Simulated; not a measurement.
An H-capped wurtzite GaN nanowire along [0001], 12 atoms a period besides the caps, stretched and compressed along its axis from its relaxed period of 5.313 Å, atoms relaxed at each length.

These are PBE (plane waves to 420 eV, PAW) values and carry that method's errors. Mesh 1×1×6. No spin polarisation. Periodic along z alone, with about 11 Å of vacuum beside it. An idealised model, cut from the bulk lattice. Symmetry and one short period hold its shape; lower forms weren't sought. Buckling under compression is shut out by symmetry and the short period. Energies are free energies at a Fermi–Dirac width of 0.02 eV, from the unstrained cell.

```
strain (%)  energy (meV a period)  axial force (nN)  PBE gap (eV)
----------  ---------------------  ----------------  ------------
-3.0                          +84             -1.73          5.24
-1.5                          +21             -0.83          5.19
0.0                             0             +0.01          5.15
+1.5                          +20             +0.75          5.10
+3.0                          +75             +1.46          5.06
+6.0                         +290             +2.82          4.96
```

The slope of the force at zero strain is 53 nN.
